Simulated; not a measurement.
Results of PBE (PAW) for HgF (I4/mmm, No. 139; structure not from a measured cell).

Settings: plane-wave cutoff 500 eV, scalar-relativistic PAW data made under PBE.

Computed at the level's own relaxed cell.

**Question.** Give the computed equilibrium volume per atom, equilibrium lattice constant a and lattice parameter c.

**Answer.** 
- equilibrium volume per atom: 20.64 Å³/atom
- equilibrium lattice constant a: 3.893 Å
- lattice parameter c: 10.896 Å

Note: the relaxation could not lower the start's symmetry, so the cell can be a saddle point above a distorted one.

Spin–orbit coupling is not included; it can shift volumes and moduli of such heavy elements.

The program is an electronic-structure code.
